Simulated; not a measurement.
# Formation energy of CrO2 (rutile, P4₂/mnm) from the elements: levels of theory

Subject: the formation energy of CrO2 (rutile, P4₂/mnm) from the elements. Reaction: Cr (bcc) + O2 (gas) → CrO2 (rutile). A negative value means that the right-hand side lies lower. The value is per atom of the solid.

CrO2 (rutile, P4₂/mnm), 6 atoms in the cell; metallic (partly filled levels) with PBE; spin state with PBE: parallel moments, net moment 4.0 μB a cell. Conventional cell: a = b = 4.445 Å, c = 2.921 Å, α = β = γ = 90.00°.

Cr (bcc, Im-3m), 2 atoms in the cell; spin state with PBE: moments up on 1 and down on 1 atoms, net moment 0.0 μB a cell.

Method: PAW, neutral cells at 0 K with nuclei at rest, on structures from PBE. The program runs with its default PAW set. Other levels take these structures, unless marked own geometry. The lattices are those relaxed with PBE, so at other levels the solids can be strained, which adds to the spread. A dispersion term (D3(BJ), or D4 for r2SCAN) was computed beside these levels and is taken off wherever the name lacks it. No Hubbard U is applied. Spin states are those reached from the starting moments, not proven ground states. Where moments are parallel, another order may lie lower.

```
Functional             value (eV/atom)
---------------------  ---------------
PBE                              -1.90
PBE+D3(BJ)                       -1.93
PBEsol                               ?
RPBE                                 ?
r2SCAN+D4                        -2.26
r2SCAN (own geometry)            -2.19
```

Problem. Some entries are withheld; supply them.

Solution. 
- PBEsol, value (eV/atom): -1.97
- RPBE, value (eV/atom): -1.74

The levels span 0.52 eV/atom, from r2SCAN+D4 (-2.26) to RPBE (-1.74).

Rough cost of one single point on CrO2 (rutile), against PBEsol's on the same shared machine and with each level's own mesh and cutoff: r2SCAN about 6 times.
